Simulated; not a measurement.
## Worked example: self-consistent single point of LaAl3Au (I4mm, 5 atoms in the cell) in the unnamed code

Method of the run: PBEsol, PAW files made with PBE (plane waves; the unnamed code).

This input was run:

Unnamed-code input:
```yaml
crystal:
  lattice:
    - [-2.181455, 2.181455, 5.460970]
    - [2.181455, -2.181455, 5.460970]
    - [2.181455, 2.181455, -5.460970]
  atoms:
    - { symbol: La, position_ang: [-0.000000, 0.000000, 10.802672] }
    - { symbol: Al, position_ang: [0.000000, -0.000000, 4.350755] }
    - { symbol: Al, position_ang: [2.181455, 0.000000, 2.733434] }
    - { symbol: Al, position_ang: [0.000000, 2.181455, 2.733434] }
    - { symbol: Au, position_ang: [-0.000000, 0.000000, 6.859197] }
kpoints:
  mp_grid: { grid: [7, 7, 7] }
hamiltonian:
  xc: pbesol
  pseudopotentials: { paw: { folder: ./paw }, kind: paw }
scf:
  occupations: { method: fermi_dirac, width: 0.1 }
output:
  forces: true
  eigenvalues: true
  stress: true
```

Output, abridged:

```
WARN basis.ecutwfc = 420 eV, the default
WARN dft: RAYON_NUM_THREADS=1 ignored (pool sized by the plan → 1); use --threads N
basis.fft_grid_basis auto: the FFT boxes are laid along the combinations [[1, 0, 1], [0, 1, 1], [0, 0, 1]] of the cell's own vectors, 4.363, 4.363 and 6.272 Å …
Pseudopotentials: kind: paw
Pseudopotential: La, paw, valence charge 11
Pseudopotential: Al, paw, valence charge 3
Pseudopotential: Au, paw, valence charge 19
Crystal: 5 atoms, lattice volume = 103.949 Å³
Basis set: ecut = 420 eV, 2067 PW (Γ), FFT grids on a1+a3, a2+a3, a3, exchange–correlation on 60×60×90 points (8 copies of the dense FFT grid, shifted against one another)
Bands: 25, of which v1, the nominal top of the filled ones, is band 20 counted from 1 (19 counted from 0)
Symmetry: 8 space group operations
Space group: I4mm (ITA 107), of the structure as read, at distance tolerance 4.7e-5 Å
k-points: 40 of 343 (time reversal used)
PAW frozen core: La, regenerated for the run's functional, and the local potential with it
PAW frozen core: Al, regenerated for the run's functional, and the local potential with it
PAW frozen core: Au, regenerated for the run's functional, and the local potential with it
Initial density: superposition of atomic densities (chi_scale 0.1, normalization cell, long waves kept (reshape's long-wave potential 0.00 eV rms))
Initial wavefunctions: pseudopotential atomic-orbital guess
Eigensolver: davidson
Functional: x = pbesol(κ = 0.804, μ = 0.12345679012345678), c = pbesol(β = 0.046)
SCF iter   1: F=—  HF=-20770.479696 eV  |F-HF|=—  |Δ(HF+E_count)|=         —  Δρ=5.26e-1  dr2=6.35e2  ethr=3.10e-3  ⟨swp⟩=6.4  Hψ=9728  notcnv=0
all-band conjugate gradients solve this SCF's bands
automatic band count: the SCF goes on with 30 bands, as 25 were too few: the levels above may hold too much charge
preconditioner: auto → Kerker (q_TF=auto, 2.317 Å⁻¹)
SCF iter   2: F=—  HF=-20752.289118 eV  |F-HF|=—  |Δ(HF+E_count)|=    1.82e1  Δρ=1.98e-1  dr2=7.85e1  ethr=3.10e-3  ⟨swp⟩=3.9  Hψ=3524  notcnv=0
SCF iter   3: F=—  HF=-20749.698566 eV  |F-HF|=—  |Δ(HF+E_count)|=    2.59e0  Δρ=1.36e-1  dr2=3.38e1  ethr=3.10e-3  ⟨swp⟩=3.2  Hψ=2576  notcnv=0
SCF iter   4: F=—  HF=-20748.926043 eV  |F-HF|=—  |Δ(HF+E_count)|=   7.73e-1  Δρ=1.02e-1  dr2=1.91e1  ethr=3.10e-3  ⟨swp⟩=2.7  Hψ=1809  notcnv=0
SCF iter   5: F=—  HF=-20747.850343 eV  |F-HF|=—  |Δ(HF+E_count)|=    1.08e0  Δρ=4.62e-2  dr2=3.95e0  ethr=3.10e-3  ⟨swp⟩=3.1  Hψ=2164  notcnv=0
SCF iter   6: F=—  HF=-20747.702910 eV  |F-HF|=—  |Δ(HF+E_count)|=   1.47e-1  Δρ=3.50e-2  dr2=2.24e0  ethr=3.10e-3  ⟨swp⟩=1.6  Hψ=1509  notcnv=0
SCF iter   7: F=—  HF=-20747.505329 eV  |F-HF|=—  |Δ(HF+E_count)|=   1.98e-1  Δρ=2.30e-2  dr2=7.95e-1  ethr=3.10e-3  ⟨swp⟩=2.1  Hψ=1346  notcnv=0
SCF iter   8: F=—  HF=-20747.362284 eV  |F-HF|=—  |Δ(HF+E_count)|=   1.43e-1  Δρ=1.06e-2  dr2=1.48e-1  ethr=2.04e-3  ⟨swp⟩=4.2  Hψ=2703  notcnv=0  defer=1
SCF iter   9: F=—  HF=-20747.375902 eV  |F-HF|=—  |Δ(HF+E_count)|=   1.36e-2  Δρ=9.67e-3  dr2=2.76e-1  ethr=3.79e-4  ⟨swp⟩=4.6  Hψ=3034  notcnv=0
SCF iter  10: F=—  HF=-20747.317392 eV  |F-HF|=—  |Δ(HF+E_count)|=   5.85e-2  Δρ=5.62e-3  dr2=4.57e-2  ethr=3.79e-4  ⟨swp⟩=2.7  Hψ=2221  notcnv=0
SCF iter  11: F=—  HF=-20747.302434 eV  |F-HF|=—  |Δ(HF+E_count)|=   1.50e-2  Δρ=2.28e-3  dr2=6.00e-3  ethr=1.17e-4  ⟨swp⟩=3.0  Hψ=2544  notcnv=0
SCF iter  12: F=—  HF=-20747.300216 eV  |F-HF|=—  |Δ(HF+E_count)|=   2.22e-3  Δρ=1.10e-3  dr2=1.50e-3  ethr=1.54e-5  ⟨swp⟩=2.0  Hψ=2157  notcnv=0
SCF iter  13: F=—  HF=-20747.299566 eV  |F-HF|=—  |Δ(HF+E_count)|=   6.50e-4  Δρ=2.12e-4  dr2=6.31e-5  ethr=3.86e-6  ⟨swp⟩=2.1  Hψ=2199  notcnv=0
SCF iter  14: F=—  HF=-20747.299538 eV  |F-HF|=—  |Δ(HF+E_count)|=   2.81e-5  Δρ=1.02e-5  dr2=2.39e-7  ethr=1.62e-7  ⟨swp⟩=2.0  Hψ=1839  notcnv=0
SCF iter  15: F=-20747.299538 eV  HF=-20747.299538 eV  |F-HF|=1.13e-8  |Δ(HF+E_count)|=   4.28e-8  Δρ=3.36e-6  dr2=1.61e-8  ethr=2.56e-10  ⟨swp⟩=8.6  Hψ=6402  notcnv=0
SCF 1 converged in 15 iterations: F = -20747.299538 eV  dr2 = 1.61e-8
SCF converged after 15 iterations
Free energy (F): -20747.299538 eV
Harris-Foulkes:  -20747.299538 eV  (|F-HF|=1.13e-8)
Internal energy: -20747.250838 eV  (E = F + TS)
E sigma→0 (E₀):  -20747.275188 eV
Entropy (-TS):   -0.048700 eV (-9.740 meV/atom)
Fermi energy:    10.762213 eV
--- Per-component energies (eV) ---
  E_band       = -404.180737
  E_kinetic    = 828.865453
  E_local      = -3570.281076  (includes V_loc(G=0)·N_el)
  E_nonlocal   = 216.801906
  E_hartree    = 1547.760061
  E_xc         = -469.295642
  E_vxc        = -495.312413  (∫ρ·V_xc dr)
  E_paw        = -16287.112508  (= ΣΔE_a)
  E_vpaw       = -479.776237  (= ΣTr[D̂ρ^β])
  E_aug_tail   = 0.001625  (compensation charges beyond the density's cutoff)
  E_ewald      = -3014.526637
  E_core_change = 0.535980  (= ΣΔE_core)
  E_smearing   = -0.048700  (= −TS)
  E_closure    = 0.000000  (closes the sum)
  Σ components = -20747.299538   (vs F -20747.299538, Δ=0.00e0)
--- Forces (eV/Å), atoms counted from 1 ---
  atom   1  La    -0.00000000     0.00000000     0.03994407
  atom   2  Al    -0.00000000     0.00000000     0.09827997
  atom   3  Al    -0.00000000     0.00000000    -0.05146520
  atom   4  Al     0.00000000    -0.00000000    -0.05146520
  atom   5  Au     0.00000000    -0.00000000    -0.03528966
  max |Σ_I F_I| component: 3.98e-6 eV/Å
--- Stress (GPa, compression-positive) ---
       -1.331923       0.000000      -0.000000
        0.000000      -1.331923      -0.000000
       -0.000000      -0.000000      -1.880391
  P = ⅓ Tr σ = -1.5147 GPa (-15.147 kbar)
  The stress holds the Pulay correction. Without it, at fixed plane waves, as pw.x and ABINIT print it: P = -1.5370 GPa
--- Band table (eV; the first three rows and the last of 40) ---
  k-point 0: bands = ["-96.0311", "-47.3353", "-47.2719", "-47.2719", "-21.7524", "-5.5744", "-5.3728", "-5.3728", "1.5028", "4.7453", "4.8645", "5.1880", "5.1880", "5.6835", "7.0485", "7.2905", "9.2953", "9.2953", "9.4256", "11.9532", "11.9532", [...]
  k-point 1: bands = ["-96.0311", "-47.3352", "-47.2720", "-47.2720", "-21.7480", "-5.5611", "-5.4275", "-5.4132", "1.8609", "4.7386", "4.8961", "5.0921", "5.1822", "5.6400", "6.8350", "7.5141", "8.2110", "9.6331", "10.1469", "10.5284", "11.9230", [...]
  k-point 2: bands = ["-96.0311", "-47.3352", "-47.2721", "-47.2721", "-21.7383", "-5.5404", "-5.5197", "-5.5019", "2.7514", "4.5723", "4.9330", "5.1880", "5.3585", "5.4588", "6.5375", "7.3477", "7.3675", "9.2705", "9.7345", "9.8603", "12.3619", [...]
  k-point 39: bands = ["-96.0311", "-47.3352", "-47.2720", "-47.2719", "-21.7498", "-5.6078", "-5.4267", "-5.3696", "2.4887", "4.1266", "4.7196", "5.1188", "5.2159", "5.2580", "5.6729", "8.1611", "9.4110", "10.1005", "11.1235", "11.6722", "11.9294", [...]
```

The run converged in 15 iterations.

The starting cell comes from a database of computed structures (which also holds hypothetical and non-ambient phases and stackings), without a prior relaxation at this level. Spin-orbit coupling is off. The unnamed code's pressure includes its estimate of the finite-basis (Pulay) stress.
